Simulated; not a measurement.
Take TiO2 in the rutile structure (space group P4_2/mnm, No. 136; a = 4.5912 Å, c = 2.9391 Å) as the base.

Structures relaxed with PBEsol, no spin-orbit coupling.

Base:

Simulated powder pattern, Co Kα, λ = 1.79026 Å (kinematic, ideal powder, no thermal factors, no anomalous dispersion; the 14 strongest lines at most, above 2 %, up to 2θ = 90°):

| 2θ (°) | I/Imax (%) | hkl |
|---|---|---|
| 32.01 | 100 | (110) |
| 42.40 | 45 | (101) |
| 45.90 | 6.6 | (200) |
| 48.51 | 18 | (111) |
| 51.69 | 6.6 | (210) |
| 64.26 | 56 | (211) |
| 66.93 | 17 | (220) |
| 75.05 | 8.1 | (002) |
| 76.13 | 8.5 | (310) |
| 82.52 | 22 | (301) |
| 83.92 | 11 | (112) |

One thing is altered: Te replaces 62.5 % of the O, ordered in a cell of 12 atoms (starting symmetry Pm) and fully relaxed.

Starting cell:

```
CELL_PARAMETERS angstrom
      0.00000     0.00000    -3.71379
      0.00000    -5.80139     0.00000
    -11.60278     0.00000     0.00000
ATOMIC_POSITIONS crystal
  Ti 0.00000 0.00000 0.00000
  Ti 0.00000 0.00000 0.50000
  Ti 0.50000 0.50000 0.75000
  Ti 0.50000 0.50000 0.25000
  Te 0.00000 0.69556 0.84778
  Te 0.00000 0.69556 0.34778
  O  0.50000 0.80444 0.59778
  Te 0.50000 0.80444 0.09778
  O  0.50000 0.19556 0.90222
  O  0.50000 0.19556 0.40222
  Te 0.00000 0.30444 0.65222
  Te 0.00000 0.30444 0.15222
```

Where do the lines fall after the change?


Simulated powder pattern, Co Kα, λ = 1.79026 Å (kinematic, ideal powder, no thermal factors, no anomalous dispersion; the 14 strongest lines at most, above 2 %, up to 2θ = 90°):

```
2θ (°)  I/Imax (%)       hkl
------  ----------  --------
29.36           57  (1 0 -3)
30.84           22     (010)
35.24           23     (103)
36.26           24     (004)
36.83           30  (2 0 -2)
37.26           18  (1 0 -4)
37.77          100     (111)
43.10           58  (1 1 -3)
43.33           41     (202)
47.52           20     (113)
47.86           20     (210)
48.32           19     (014)
48.77           18  (2 1 -2)
64.24           19     (020)
```

The indices refer to each structure's own conventional cell; one index is shown for lines that coincide. The space group is now Pm (No. 6). The relaxation carried the atoms far from the rutile framework, into a hypothetical monoclinic structure with a = 5.955 Å, b = 3.367 Å and c = 11.723 Å, so these are not shifted rutile lines.

Each cell is one ordered arrangement of few atoms, which overstates ordering effects compared with a random alloy. Stability against distortions was not tested. No Hubbard U is applied, and correlation can decide whether such a compound is a metal. All final runs are without spin polarisation.
